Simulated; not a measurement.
MoTe2 (P-6m2, No. 187, 3 atoms in the cell; start mp-1023935; a measured phase of this formula has another space group), treated with PBEsol (plane waves, PAW).

Numerical settings: plane-wave cutoff 500 eV, 12×12×1 k mesh (along the axes of the cell as run), gaussian smearing 0.02 eV, no spin polarisation, scalar-relativistic PAW data made under PBE.

Cell (relaxed at this level):

Space group P-6m2 (No. 187); a = b = 3.491 Å, c = 17.506 Å, α = β = 90.00°, γ = 120.00°

```json
[
 {"atom": "Te", "site": "2h", "symmetry": "3m.", "x": "0.3333", "y": "0.6667", "z": "0.1030"},
 {"atom": "Mo", "site": "1a", "symmetry": "-6m2", "x": "0.0000", "y": "0.0000", "z": "0.0000"}
]
```

**Question.** Give the computed band gap.

**Answer.** 
- band gap = 1.20 eV (on the SCF k mesh)

Note: the relaxation could not lower the start's symmetry, so the cell can be a saddle point above a distorted one; the cell has widely spaced layers and the level no dispersion term, so their spacing and the moduli can rest on weak binding.

Spin–orbit coupling is not included; with these elements it can move the gap by several tenths of an eV or more.

Computed values are for the static lattice.

The result took around 90 core-seconds (rough).

A start named mp-… is a Materials Project structure, which need not be a measured phase.

The program is a code for electronic structure.
